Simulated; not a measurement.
Amorphous cells of Hf, O (some with H): the gap between the highest filled and lowest empty level at the zone centre, by PBE and by a single point of HSE06 on the same geometry (PBE, scalar-relativistic without spin-orbit coupling (plane waves to 420 eV, PAW); exact exchange cut at the cells' faces). The networks come from melt-quench runs on the CHGNet potential at compositions and starting densities chosen by hand, with anions pushed apart in the CHGNet dynamics, and DFT then relaxed them. The cells are small and were quenched far faster than real films, so single cells scatter. Defect or tail levels can set these gaps. The rows are the first to finish with both values and no moments.

```csv
cell,PBE gap x (eV),HSE06 gap y (eV)
"A (Hf18O34, 9.27 g/cm3)",0.66,1.31
"B (Hf18O35, 9.47 g/cm3)",0.80,1.54
"C (Hf18O35, 9.13 g/cm3)",1.27,2.01
"D (Hf18O35, 9.74 g/cm3)",1.33,2.20
"E (Hf18O36, 8.68 g/cm3)",3.73,withheld
"F (Hf18O37H2, 8.75 g/cm3)",3.92,5.46
```

Fit a straight line through the 5 full rows and predict the withheld value for E (Hf18O36, 8.68 g/cm3).

Means: x = 1.596, y = 2.504. Slope = Σ(Δx Δy) / Σ(Δx²) = 8.997 / 7.088 = 1.27; the r.m.s. residual is 0.044. Prediction: 2.504 + 1.27 × (3.73 − 1.596) = 5.21. The run gave 5.28, 0.07 above the line.
